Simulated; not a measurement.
**(Zr,Ti)SiO4: TiZrO₈Si₂**

A 24-atom cell of (Zr,Ti)SiO4 started in the zircon structure, site fractions Zr 0.500, Ti 0.500, short-range order -1.00 in the first shell of the mixed sites (0 is random, a negative value favours unlike neighbours), space group I-4m2 at the end, an ordered arrangement that its symmetry holds.

Methods: PBE (plane waves to 420 eV, PAW); HSE06 (plane waves to 420 eV, PAW). Geometries and values that name no level are of the first. Spin–orbit coupling is left out; the runs are not spin-polarised; PBE gaps are too small against experiment. Its k-point mesh 4×4×4, Fermi–Dirac width 0.01 eV. HSE06 ran on meshes of its own (3×3×3); its edges and gaps are taken over the mesh and over extra points off it, mostly where PBE has its edges.

The volume per atom is 10.60 Å³ and the O–Ti bonds is 2.140 Å on average, from 2.063 to 2.216 (16). The O–Zr bonds is 2.194 Å on average, from 2.110 to 2.279 (16) and the O–Si bonds is 1.637 Å on average, from 1.629 to 1.645 (16). The shortest Si–Ti distance, between cations that share oxygen neighbours and not a bond, is 2.982 Å, and the PBE gap, from the mesh and a search of the zone, is 2.49 eV. The HSE06 gap (3×3×3 mesh) is 4.09 eV.

```
CELL_PARAMETERS angstrom
      0.00000     0.00000    -5.96490
      0.00000     6.53098     0.00000
      6.53098     0.00000     0.00000
ATOMIC_POSITIONS crystal
  Ti 0.00000 0.00000 0.00000
  Ti 0.50000 0.50000 0.50000
  Zr 0.75000 0.50000 0.00000
  Zr 0.25000 0.00000 0.50000
  Si 0.75000 0.00000 0.50000
  Si 0.25000 0.50000 0.00000
  Si 0.50000 0.00000 0.00000
  Si 0.00000 0.50000 0.50000
  O  0.18649 0.31784 0.50000
  O  0.68649 0.81784 0.00000
  O  0.93012 0.00000 0.69068
  O  0.43012 0.50000 0.19068
  O  0.68649 0.18216 0.00000
  O  0.18649 0.68216 0.50000
  O  0.93012 0.00000 0.30932
  O  0.43012 0.50000 0.80932
  O  0.56988 0.19068 0.50000
  O  0.06988 0.69068 0.00000
  O  0.31351 0.00000 0.18216
  O  0.81351 0.50000 0.68216
  O  0.56988 0.80932 0.50000
  O  0.06988 0.30932 0.00000
  O  0.81351 0.50000 0.31784
  O  0.31351 0.00000 0.81784
```
